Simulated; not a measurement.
Related cells compared by their work function (top / bottom face where they differ).

Cell A: a slab of TiSi2 (Fddd) cut along (001), 24 atoms, oblique cell of 9.57 × 4.78 Å (39.8 Å²), symmetry P2/c within 0.02 Å, 6.4 Å thick under 16 Å of vacuum, in-plane vectors held at the crystal's; planes from bottom to top: Ti2Si4 × 4; all atoms within 0.5 Å of the crystal's sites, so no reconstruction; spin state with PBE: run without spin, k-point mesh 4×7×1.
```xyz
24
Lattice="9.5663 0.0000 0.0000 -2.3673 4.1562 0.0000 0.0000 0.0000 22.4197" Properties=species:S:1:pos:R:3 pbc="T T T"
Si    -1.1997     3.5807    14.4237
Si     3.6155     0.5756    14.4237
Si     2.4319     2.6537     7.9960
Si    -0.0161     1.5025     7.9960
Si     2.3766     1.4159    10.1448
Si     0.0392     2.7404    10.1448
Si     1.2229     0.6623    12.2749
Si     1.1930     3.4940    12.2749
Ti     1.2079     2.0781    14.4030
Ti     2.3916     0.0000     8.0168
Ti     0.0000     0.0000    10.0870
Ti    -1.1836     2.0781    12.3327
Si     3.5834     3.5807    14.4237
Si     8.3987     0.5756    14.4237
Si     7.2150     2.6537     7.9960
Si     4.7671     1.5025     7.9960
Si     7.1598     1.4159    10.1448
Si     4.8224     2.7404    10.1448
Si     6.0060     0.6623    12.2749
Si     5.9761     3.4940    12.2749
Ti     5.9911     2.0781    14.4030
Ti     7.1747     0.0000     8.0168
Ti     4.7831     0.0000    10.0870
Ti     3.5995     2.0781    12.3327
```

Cell B: a slab of TiSi2 (Fddd) cut along (001), 28 atoms, oblique cell of 9.57 × 4.78 Å (39.8 Å²), symmetry P1 within 0.02 Å, 9.3 Å thick under 16 Å of vacuum, in-plane vectors held at the crystal's; planes from bottom to top: Ti2Si4 × 4 | H3N; added, foreign or displaced atoms, above the top plane: NH3 bound through N to 1 Ti at 2.27 Å; spin state with PBE: run without spin, k-point mesh 4×7×1.
```yaml
crystal:
  lattice:
    - [9.56625, 0.00000, 0.00000]
    - [-2.36726, 4.15625, 0.00000]
    - [0.00000, 0.00000, 25.06850]
  atoms:
    - { symbol: Si, position: [0.09322, 0.88036, 0.57287] }
    - { symbol: Si, position: [0.43186, 0.19304, 0.57790] }
    - { symbol: Si, position: [0.42710, 0.68402, 0.31601] }
    - { symbol: Si, position: [0.09803, 0.38579, 0.31978] }
    - { symbol: Si, position: [0.33609, 0.34596, 0.40214] }
    - { symbol: Si, position: [0.17128, 0.66647, 0.40601] }
    - { symbol: Si, position: [0.17257, 0.16918, 0.48814] }
    - { symbol: Si, position: [0.33534, 0.84236, 0.49282] }
    - { symbol: Ti, position: [0.24957, 0.50423, 0.57827] }
    - { symbol: Ti, position: [0.24807, 0.00645, 0.31927] }
    - { symbol: Ti, position: [0.00150, 0.99350, 0.40042] }
    - { symbol: Ti, position: [0.00062, 0.49412, 0.49265] }
    - { symbol: Si, position: [0.57784, 0.81055, 0.57633] }
    - { symbol: Si, position: [0.89923, 0.10408, 0.57395] }
    - { symbol: Si, position: [0.90278, 0.60146, 0.31944] }
    - { symbol: Si, position: [0.57486, 0.30175, 0.31608] }
    - { symbol: Si, position: [0.83165, 0.31920, 0.40535] }
    - { symbol: Si, position: [0.66471, 0.64068, 0.40204] }
    - { symbol: Si, position: [0.66525, 0.14044, 0.49081] }
    - { symbol: Si, position: [0.83251, 0.82281, 0.48752] }
    - { symbol: Ti, position: [0.75508, 0.48155, 0.57348] }
    - { symbol: Ti, position: [0.75377, 0.97900, 0.31911] }
    - { symbol: Ti, position: [0.49991, 0.99248, 0.40491] }
    - { symbol: Ti, position: [0.50123, 0.49261, 0.48862] }
    - { symbol: N, position: [0.24289, 0.53150, 0.66852] }
    - { symbol: H, position: [0.32008, 0.76402, 0.67967] }
    - { symbol: H, position: [0.28242, 0.38799, 0.68512] }
    - { symbol: H, position: [0.13054, 0.46440, 0.68279] }
```

Cell C: a slab of TiSi2 (Fddd) cut along (001), 28 atoms, oblique cell of 9.57 × 4.78 Å (39.8 Å²), symmetry P1 within 0.02 Å, 8.7 Å thick under 16 Å of vacuum, in-plane vectors held at the crystal's; planes from bottom to top: Ti2Si4 × 4 | H3N; added, foreign or displaced atoms, above the top plane: NH2 bound through N to 1 Si at 1.90 Å and 1 Ti at 2.24 Å; H bound to 1 Si at 1.54 Å; spin state with PBE: run without spin, k-point mesh 4×7×1.
```
CELL_PARAMETERS angstrom
      9.56625     0.00000     0.00000
     -2.36726     4.15625     0.00000
      0.00000     0.00000    24.38970
ATOMIC_POSITIONS crystal
  Si 0.08303 0.87397 0.58931
  Si 0.42124 0.13936 0.58388
  Si 0.39791 0.60548 0.32628
  Si 0.07062 0.30653 0.32406
  Si 0.32654 0.32529 0.41505
  Si 0.15678 0.64158 0.41444
  Si 0.16295 0.15882 0.50341
  Si 0.32673 0.83332 0.50052
  Ti 0.25985 0.50675 0.59122
  Ti 0.24732 0.98014 0.32794
  Ti 0.99661 0.99886 0.41492
  Ti 0.99124 0.49241 0.50749
  Si 0.59377 0.84995 0.59517
  Si 0.90064 0.13427 0.60005
  Si 0.92178 0.68567 0.32413
  Si 0.59436 0.38972 0.32738
  Si 0.82995 0.34712 0.41392
  Si 0.66868 0.67583 0.41508
  Si 0.66039 0.16110 0.49926
  Si 0.83069 0.83952 0.50252
  Ti 0.74516 0.49113 0.58559
  Ti 0.74486 0.01404 0.32621
  Ti 0.49484 0.99449 0.40989
  Ti 0.49790 0.50712 0.50329
  N  0.45155 0.67172 0.65574
  H  0.46077 0.49786 0.67738
  H  0.45895 0.84481 0.68219
  H  0.92948 0.26189 0.65951
```

Computed with an electronic-structure code (plane waves, PAW), the program's default PAW set, cutoff 420 eV, 500 eV for r2SCAN. The structures are at rest with PBE, within the held lattices; other levels are single points on them. Neutral cells; Fermi-Dirac smearing of at most 0.05 eV in the solids, energies taken to zero width. The lattices are those relaxed with PBE, so at other levels the solids can be strained, which adds to the spread. Larger cells are relaxed from a start prepared with the learned potential CHGNet till forces fall under 0.03 eV/Å, which some starts already meet. The structures are the rest points that the relaxations reached, not proven lowest. Values are for these cell sizes. A dispersion term ran beside these levels; it doesn't touch the electrons. Vacuum level less Fermi level; the slabs are metallic.

Problem. Give the work function (top / bottom face where they differ) (eV) at the level r2SCAN, cell by cell.

Solution. 
```csv
system,r2SCAN
A,3.65
B,2.12 / 3.74
C,3.14 / 3.77
```

With r2SCAN the top face's value is lowest for B and highest for A.

Problem. And at the other levels?

Solution. 
| system | PBE |
|---|---|
| A | 3.67 |
| B | 2.23 / 3.74 |
| C | 3.17 / 3.76 |

With PBE the top face's value is lowest for B and highest for A.

The program is a quantum-chemistry and plane-wave code.
